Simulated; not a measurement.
Here is the system:

```yaml
crystal:
  lattice:
    - [4.67669, 0.00000, 0.00000]
    - [0.00000, 4.67669, 0.00000]
    - [0.00000, 0.00000, 21.61384]
  atoms:
    - { symbol: Cl, position: [0.25000, 0.75000, 0.34786] }
    - { symbol: Rb, position: [0.75000, 0.25000, 0.34833] }
    - { symbol: Cl, position: [0.75000, 0.25000, 0.50000] }
    - { symbol: Rb, position: [0.25000, 0.75000, 0.50000] }
    - { symbol: Cl, position: [0.25000, 0.75000, 0.65214] }
    - { symbol: Rb, position: [0.75000, 0.25000, 0.65167] }
```

No spin polarisation.

All numbers come from r2SCAN (plane waves to 500 eV, PAW, no spin-orbit coupling). Settings: 7×7×1 k-points, 0.05 eV Fermi–Dirac smearing. The cell is a slab with vacuum along z.

Estimate the layer's space group (with vacuum).

P4/mmm (No. 123).

What is the computed band gap?

5.49 eV.

Estimate the gap character.

Direct at Γ.

Whether these cells are dynamically stable was not tested. The cell was made from RbCl in the rock salt structure (space group Fm-3m, No. 225) by this change: a free-standing slab of 3 layers (6 atoms, 2 a layer) is cut normal to the z axis, with 15 Å of vacuum and the in-plane cell held at bulk.

The program is a quantum-chemistry and plane-wave code.
